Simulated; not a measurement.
## GaSb, response to strain

The reference is GaSb in the zinc blende structure (space group F-43m, No. 216; a = 6.132 Å). Axes: x, y, z lie along the cube axes.

Strains are applied to the cell and any free atomic positions relax; under biaxial strain the out-of-plane vector relaxes too.

Computed with r2SCAN (PAW, scalar-relativistic without spin-orbit coupling).

Candidates:
(a) biaxial strain −0.83 %, plane normal [111], relaxed out of plane
(b) biaxial strain −2.50 %, plane normal [111], relaxed out of plane
(c) biaxial strain −1.25 %, plane normal [111], relaxed out of plane
(d) biaxial strain −2.08 %, plane normal [111], relaxed out of plane

### Question
Order them by out-of-plane strain, highest first.

### Answer
(b) biaxial strain −2.50 %, plane normal [111], relaxed out of plane (+1.15 %), (d) biaxial strain −2.08 %, plane normal [111], relaxed out of plane (+0.95 %), (c) biaxial strain −1.25 %, plane normal [111], relaxed out of plane (+0.56 %), (a) biaxial strain −0.83 %, plane normal [111], relaxed out of plane (+0.37 %)

No phonon test of stability was made.
